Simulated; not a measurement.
The reference is Be in the hcp (Mg type) structure (space group P6_3/mmc, No. 194; a = 2.263 Å, c = 3.566 Å; relaxed with 0.1 eV smearing). Axes: x lies along a and z along c of the hexagonal cell.

Method: PBE/PAW, no spin-orbit coupling.

Before the change:

- Shortest interatomic distance: 2.211 Å
- Pressure: 0.0 GPa
- Band gap: zero

Modification: tensor shear ε_xz = +2.00 % (engineering shear γ = 0.0400); the atoms relax in the strained cell.

Q: What does the calculation give for the energy relative to the base after the change?

A: The energy grows by 6.5 meV/atom.

Q: What does the calculation give for the shortest interatomic distance after the change?

A: The shortest interatomic distance falls by 0.036 Å (2.211 Å → 2.175 Å).

Q: Predict the new pressure.

A: The pressure (mean of the normal stresses, compression positive) hardly moves (0.0 GPa against 0.1 GPa).

Q: Estimate the effect on the band gap.

A: The band gap stays zero.

Whether these cells are dynamically stable was not tested.
